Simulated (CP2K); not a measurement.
Checking a run of CP2K on Cs2NaGaBr6 (Fm-3m, 10 atoms in the cell). The aim is a self-consistent single point with DFT LDA (Pade form), GPW, DZVP-MOLOPT-SR-GTH basis, GTH-PADE potentials (GTH_POTENTIALS).

Input:

```
&GLOBAL
  PROJECT calc
  RUN_TYPE ENERGY_FORCE
  PRINT_LEVEL MEDIUM
&END GLOBAL
&FORCE_EVAL
  METHOD Quickstep
  STRESS_TENSOR ANALYTICAL
  &DFT
    BASIS_SET_FILE_NAME BASIS_MOLOPT
    POTENTIAL_FILE_NAME GTH_POTENTIALS
    &QS
      METHOD GPW
      EPS_DEFAULT 1E-10
    &END QS
    &MGRID
      CUTOFF [eV] 950
      REL_CUTOFF 50
      NGRIDS 5
    &END MGRID
    &SCF
      SCF_GUESS ATOMIC
      EPS_SCF 1E-6
      MAX_SCF 100
      ADDED_MOS 14
      &DIAGONALIZATION
        ALGORITHM STANDARD
      &END DIAGONALIZATION
      &MIXING
        METHOD BROYDEN_MIXING
        ALPHA 0.4
        NBUFFER 10
        BETA 1.5
      &END MIXING
    &END SCF
    &KPOINTS
      SCHEME MONKHORST-PACK 3 3 3
    &END KPOINTS
    &XC
      &XC_FUNCTIONAL PADE
      &END XC_FUNCTIONAL
    &END XC
    &PRINT
      &MO
        EIGENVALUES T
        OCCUPATION_NUMBERS T
        NDIGITS 8
        FILENAME mo
        &EACH
          QS_SCF 0
        &END EACH
        ADD_LAST NUMERIC
      &END MO
      &MULLIKEN ON
      &END MULLIKEN
    &END PRINT
  &END DFT
  &SUBSYS
    &CELL
      ABC 7.88463000 7.88462924 7.88462946
      ALPHA_BETA_GAMMA 60.00000123 59.99999774 59.99999680
      PERIODIC XYZ
    &END CELL
    &COORD
      SCALED
      Cs       0.75000000     0.75000000     0.75000000
      Cs       0.25000000     0.25000000     0.25000000
      Na       0.50000000     0.50000000     0.50000000
      Ga       0.00000000     0.00000000     0.00000000
      Br       0.76804000     0.23196000     0.23196000
      Br       0.23196000     0.76804000     0.76804000
      Br       0.23196000     0.76804000     0.23196000
      Br       0.76804000     0.23196000     0.76804000
      Br       0.23196000     0.23196000     0.76804000
      Br       0.76804000     0.76804000     0.23196000
    &END COORD
    &KIND Cs
      BASIS_SET DZVP-MOLOPT-SR-GTH-q9
      POTENTIAL GTH-PADE-q9
    &END KIND
    &KIND Na
      BASIS_SET DZVP-MOLOPT-SR-GTH-q9
      POTENTIAL GTH-PADE-q9
    &END KIND
    &KIND Ga
      BASIS_SET DZVP-MOLOPT-SR-GTH-q13
      POTENTIAL GTH-PADE-q13
    &END KIND
    &KIND Br
      BASIS_SET DZVP-MOLOPT-SR-GTH-q7
      POTENTIAL GTH-PADE-q7
    &END KIND
  &END SUBSYS
  &PRINT
    &FORCES ON
    &END FORCES
    &STRESS_TENSOR ON
    &END STRESS_TENSOR
  &END PRINT
&END FORCE_EVAL
```

Output, abridged:

```
 GLOBAL| Method name                                                        CP2K
 GLOBAL| Project name                                                       calc
 GLOBAL| Run type                                                   ENERGY_FORCE

   [... lines left out ...]
 BRILLOUIN| List of Kpoints [2 Pi/Bohr]                                       14
 BRILLOUIN| Number           Weight            X              Y              Z
 BRILLOUIN|     1           0.07407       -0.33333       -0.33333       -0.33333
 BRILLOUIN|     2           0.07407       -0.33333       -0.33333        0.00000
 BRILLOUIN|     3           0.07407       -0.33333       -0.33333        0.33333
   [... 11 lines left out ...]
 *******************************************************************************

 Extrapolation method: initial_guess

 Re-scaling the density matrix to get the right number of electrons
                  # Electrons              Trace(P)               Scaling factor
                           82                82.000                        1.000

 Number of electrons:                                                         82
 Number of occupied orbitals:                                                 41
 Number of molecular orbitals:                                                55

 Number of orbital functions:                                                140
 Number of independent orbital functions:                                    140
 SCF WAVEFUNCTION OPTIMIZATION

  Step     Update method      Time    Convergence         Total energy    Change
     1 NoMix/Diag. 0.40E+00      -     1.51847218      -233.2938726435 -2.33E+02
     2 Broy./Diag. 0.40E+00      -     0.09835468      -234.5052755791 -1.21E+00
     3 Broy./Diag. 0.40E+00      -     0.17819186      -233.4017239820  1.10E+00
     4 Broy./Diag. 0.40E+00      -     0.10343623      -233.1826499950  2.19E-01
     5 Broy./Diag. 0.40E+00      -     0.01981578      -233.3304425221 -1.48E-01
     6 Broy./Diag. 0.40E+00      -     0.00780123      -233.2736464543  5.68E-02
   [... 10 lines left out ...]
    17 Broy./Diag. 0.40E+00      -     0.00000887      -233.1730882935  2.09E-04
    18 Broy./Diag. 0.40E+00      -     0.00000985      -233.1729871618  1.01E-04
    19 Broy./Diag. 0.40E+00      -     0.00000241      -233.1729754236  1.17E-05
    20 Broy./Diag. 0.40E+00      -     0.00000092      -233.1729843720 -8.95E-06
  *** SCF run converged in    20 steps ***

  Overlap energy of the core charge distribution:               0.00000000032560
  Self energy of the core charge distribution:               -474.73674937260290
  Core Hamiltonian energy:                                    114.55517535915709
  Hartree energy:                                             165.48786009109321
  Exchange-correlation energy:                                -38.47927044994304

  Total energy:                                              -233.17298437197005

                     Mulliken Population Analysis

 #  Atom  Element  Kind  Atomic population                           Net charge
       1     Cs       1          8.178120                              0.821880
   [... lines left out ...]
 STRESS|                        x                   y                   z
 STRESS|      x       -3.69322055068E+06   3.52669712701E+05   2.49375171246E+05
 STRESS|      y        3.52669712701E+05  -4.10044792108E+06   1.43976514240E+05
 STRESS|      z        2.49375171246E+05   1.43976514240E+05  -4.20225513016E+06
 STRESS| 1/3 Trace                                            -3.99864120064E+06
```

Question: Is this run sound? If not, what is wrong?

Answer: The run is not sound. The fault is an energy in the wrong unit. The tag [eV] makes CP2K read CUTOFF as 950 eV where 950 Ry is needed, and 1 Ry is 13.6 eV, so the integration grid is far too coarse. To fix it, drop the tag: a bare number is read in the key's own unit, Ry. The run converged in 20 iterations without an error; against the sound input the free energy goes up by 29.4 eV/atom, the pressure goes from -2.56 to -399.9 GPa, the largest force goes from 0.207 to 0.135 eV/Å and the gap on the mesh goes from 1.148 to 0.837 eV.

An input that runs soundly differs in these lines (not the only fix; some lines may just follow from the change or write a value another way):
```diff
-      CUTOFF [eV] 950
+      CUTOFF 950
```

With that input, the run converged in 20 iterations: free energy E − TS -6638.6624 eV; top of the valence band (on the code's own zero) 0.76 eV; gap on the k-point mesh 1.15 eV; pressure -2.56 GPa; largest force (vector length) 0.207 eV/Å (DFT LDA (Pade form), GPW, DZVP-MOLOPT-SR-GTH basis, GTH-PADE potentials (GTH_POTENTIALS)).

On the sound input: the starting cell comes from a database of computed structures (which also holds hypothetical and non-ambient phases and stackings), without a prior relaxation at this level. Values carry the incompleteness of an atom-centred basis.
